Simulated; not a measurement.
## Response to strain in BN

Consider BN in the zinc blende structure (space group F-43m, No. 216; a = 3.610 Å).

Strains are applied to the cell and any free atomic positions relax.

Calculations: r2SCAN, scalar-relativistic without spin-orbit coupling.

Candidates:
(a) isotropic strain −0.50 %
(b) isotropic strain −2.50 %
(c) isotropic strain −1.50 %

Notes on the quantities. energy relative to the base: free energy F.

**Question.** Order them by energy relative to the base, lowest first.

**Answer.** (a) isotropic strain −0.50 % (+1.6 meV/atom), (c) isotropic strain −1.50 % (+15 meV/atom), (b) isotropic strain −2.50 % (+43 meV/atom)

No phonon test of stability was made.
